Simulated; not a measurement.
Effect of Ag → Si on GaAgS2

The parent structure is GaAgS$_{2}$ in the chalcopyrite structure (space group I-42d, No. 122; a = 5.6513 Å, c = 10.4988 Å).

It is then changed as follows: full substitution Ag → Si, then cell and atoms are relaxed.

The values are results of PBEsol (PAW; 420 eV plane waves; no spin-orbit coupling), not measurements. k-mesh 10×10×10 (Γ-centred); smearing 0.05 eV (Fermi–Dirac), for the changed cell.

```csv
quantity,base,changed,shift
volume per atom,20.96 Å³,18.57 Å³,-2.385 Å³
density,4.79 g/cm³,3.62 g/cm³,-1.17 g/cm³
lattice parameter a,5.651 Å,6.614 Å,+0.963 Å
c/a ratio,1.858,1.027,-0.831
space group,I-42d (No. 122),I-42d (No. 122),–
shortest interatomic distance,2.289 Å (Ga–S),2.289 Å (Si–S),–
Ga–S distance,2.289 Å,2.709 Å,–
band gap,0.93 eV,zero,–
```

Cost of the whole job for the changed cell (relaxation, final SCF and bands): roughly 9 core-minutes.

Whether these cells are dynamically stable was not tested. As relaxed here, GaSiS2 is a hypothetical phase, not in the database extracts checked. The final runs are not spin-polarised. GaSiS2 kept the space group but changed shape markedly on relaxing, and may have left the parent's structure type.
